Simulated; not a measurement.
Starting geometry of a relaxation of a model of amorphous Nb16O40H2, as a machine-learned potential (CHGNet) left it. It is a model cell: composition and starting density were chosen by hand, and all elements were melted together. Formal charges leave 2 electrons over.

```
CELL_PARAMETERS angstrom
      9.40246     0.00000     0.00000
      0.00000     9.40246     0.00000
      0.00000     0.00000     9.40246
ATOMIC_POSITIONS crystal
  Nb 0.87819 0.05061 0.79615
  Nb 0.14847 0.56903 0.70215
  Nb 0.37052 0.50040 0.44281
  Nb 0.16121 0.18693 0.62608
  Nb 0.33087 0.16300 0.96662
  Nb 0.24307 0.53120 0.03227
  Nb 0.53320 0.41348 0.79423
  Nb 0.80210 0.15227 0.44648
  Nb 0.78067 0.52161 0.54942
  Nb 0.61754 0.80342 0.36159
  Nb 0.77146 0.79013 0.98067
  Nb 0.83710 0.41763 0.96551
  Nb 0.42193 0.13019 0.34273
  Nb 0.01736 0.98960 0.17114
  Nb 0.07004 0.70065 0.31707
  Nb 0.39744 0.78722 0.83739
  O  0.90727 0.63008 0.38966
  O  0.19313 0.21974 0.82834
  O  0.47839 0.62082 0.33388
  O  0.51991 0.45214 0.57871
  O  0.78525 0.37232 0.41519
  O  0.34249 0.32658 0.34405
  O  0.86555 0.98370 0.01088
  O  0.10189 0.90426 0.34399
  O  0.90599 0.12653 0.26454
  O  0.29967 0.09363 0.51946
  O  0.17192 0.54284 0.22171
  O  0.89162 0.23810 0.89756
  O  0.86140 0.62239 0.93301
  O  0.63655 0.42042 0.98078
  O  0.43857 0.11660 0.14499
  O  0.05309 0.01670 0.71356
  O  0.45447 0.91862 0.36192
  O  0.31501 0.71519 0.03023
  O  0.37938 0.97801 0.88804
  O  0.88918 0.41218 0.15588
  O  0.21022 0.63573 0.48734
  O  0.47918 0.22752 0.80981
  O  0.18987 0.74942 0.77212
  O  0.68974 0.78126 0.17643
  O  0.44247 0.80940 0.63859
  O  0.98755 0.77812 0.13580
  O  0.16490 0.08259 0.07816
  O  0.35712 0.36549 0.03371
  O  0.37279 0.54522 0.81274
  O  0.95941 0.56806 0.64479
  O  0.59804 0.18467 0.40469
  O  0.78730 0.87019 0.78582
  O  0.58121 0.74347 0.91470
  O  0.22731 0.39138 0.60879
  O  0.67564 0.68783 0.52554
  O  0.73916 0.43878 0.73528
  O  0.76346 0.13157 0.64935
  O  0.75096 0.94965 0.41809
  O  0.99696 0.21537 0.51761
  O  0.09480 0.48850 0.89721
  H  0.39740 0.87545 0.57147
  H  0.84918 0.39875 0.25409
```

Computed with PBE, scalar-relativistic without spin-orbit coupling (plane waves to 420 eV, PAW). Sampling: the zone centre alone; Fermi-Dirac width 0.02 eV; no spin polarisation. The cell may change its volume, not its shape.

Neighbours within Nb-Nb 3.12 Å, Nb-O 2.68 Å, Nb-H 2.15 Å, O-O 1.58 Å, O-H 1.16 Å, H-H 0.90 Å count as bonded. Two cations that share two anions don't count as bonded, nor two that share one unless they lie closer than Nb-Nb 3.04 Å.

Problem. What does the relaxation do?

Solution. The energy falls by 22 meV/atom in 24 steps, and the largest force component goes from 0.71 to 0.025 eV/Å. Self-consistency was reached. The volume changes by +5.6 %, to 878.1 Å³ (the energy change holds a step of up to some meV/atom where a fresh plane-wave basis is taken at the new cell). Stress components of up to 1.0 GPa stay. Mean coordination at one set of cut-offs (metal atoms count anions alone where O, N, F or Cl are present): Nb 5.44 to 5.38, O 2.23 to 2.20, H 1.00 to 1.00. A later run seeded with moments lost them.

Problem. How do the atoms move (Å, apart from the cell's own change and a common shift)?

Solution. 
```
atom     dx     dy     dz
----  -----  -----  -----
O27   -0.33   0.04  -0.41
O44   -0.41  -0.14   0.05
H57   -0.08  -0.33   0.26
O37   -0.11  -0.24  -0.29
O47    0.19  -0.01  -0.32
O22    0.30   0.15   0.14
O19    0.03   0.23   0.28
O33    0.22   0.20   0.17
O39    0.21  -0.16  -0.20
Nb6   -0.16  -0.07  -0.26
O41    0.14   0.02   0.27
O45    0.14  -0.08   0.26
O36   -0.09  -0.12  -0.24
O21    0.06  -0.05   0.27
H58    0.13   0.11  -0.22
O31   -0.25   0.05   0.12
O24    0.04  -0.19  -0.20
O26   -0.08   0.16  -0.19
O48   -0.07   0.10   0.23
O56   -0.17   0.00  -0.19
Nb16   0.09  -0.02   0.23
O18    0.02  -0.24  -0.03
O34   -0.20  -0.04  -0.13
O40   -0.04   0.21   0.08
O42   -0.21   0.04  -0.02
Nb12   0.01   0.03  -0.21
Nb3    0.11   0.10   0.15
O17   -0.03  -0.11  -0.17
Nb15  -0.08  -0.13  -0.14
O25    0.14  -0.07   0.13
Nb2    0.05  -0.02  -0.19
O35    0.02  -0.05   0.19
Nb11   0.06   0.06   0.18
O49    0.02   0.05   0.18
O51    0.18   0.07  -0.01
O29   -0.15   0.05   0.10
O20    0.05   0.07   0.15
O46    0.03   0.06  -0.16
O38   -0.03   0.07   0.15
O50    0.01  -0.12   0.12
O28   -0.06   0.01  -0.15
Nb13   0.10   0.13   0.02
O32   -0.13   0.04  -0.06
Nb10   0.05   0.09   0.09
O53    0.10  -0.02  -0.07
O43   -0.08  -0.08  -0.03
O54    0.04   0.06   0.09
O52    0.02   0.10   0.05
O30    0.06  -0.07  -0.07
Nb5   -0.11  -0.04  -0.01
O23    0.08   0.06   0.04
Nb9    0.07   0.06   0.05
O55    0.08  -0.02  -0.03
Nb4   -0.01   0.00  -0.07
Nb7    0.02   0.00   0.05
Nb8    0.04   0.01  -0.02
Nb1   -0.03   0.02   0.00
Nb14  -0.01  -0.03   0.00
```
